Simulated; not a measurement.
Consider AlAs in the zinc blende structure (space group F-43m, No. 216; a = 5.7284 Å). Axes: x, y, z lie along the cube axes.

The values are results of PBE, scalar-relativistic without spin-orbit coupling, not measurements.

Free-standing slabs (2 atom(s) a layer) normal to [110] with 15 Å of vacuum; in-plane cell held at bulk.

One change was made to it. Results:

| quantity | base | after |
|---|---|---|
| gap character | – | direct at U |
| band gap | 1.50 eV | 0.11 eV |
| shortest interatomic distance | 2.480 Å | 2.297 Å |

**Question.** Which of these changes matches the shifts?
A. 1 layer
B. 5 layers
C. 7 layers
D. 6 layers

**Answer.** A, 1 layer. For comparison, the band gap in the other runs: 6 layers gives 1.06 eV; 7 layers gives 0.88 eV; 5 layers gives 0.82 eV.

Stability against distortions was not tested. The zero or small gap of AlAs can change with the level of theory. Labels are those of the standard path for the cell's own space group.
